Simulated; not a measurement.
# Energy of hypothetical CsCl-type SiC (space group No. 221) less that of 3C-SiC, by level of theory

No measured value is used here.

```
level (code)         value (meV/atom)
-------------------  ----------------
PBE                     2076
PBEsol                  1997
PBE-D3(BJ)              2034
r²SCAN                     …
```

### Question
What belongs in the gaps?

### Answer

- r²SCAN, value (meV/atom): 2343

PBE-D3(BJ): a distance lies near a switch of the dispersion term, which can move the cell. Each level is taken at its own relaxed cell. The program's density-functional and Hartree–Fock values are scalar-relativistic unless marked +SOC, with PAW data made under PBE.
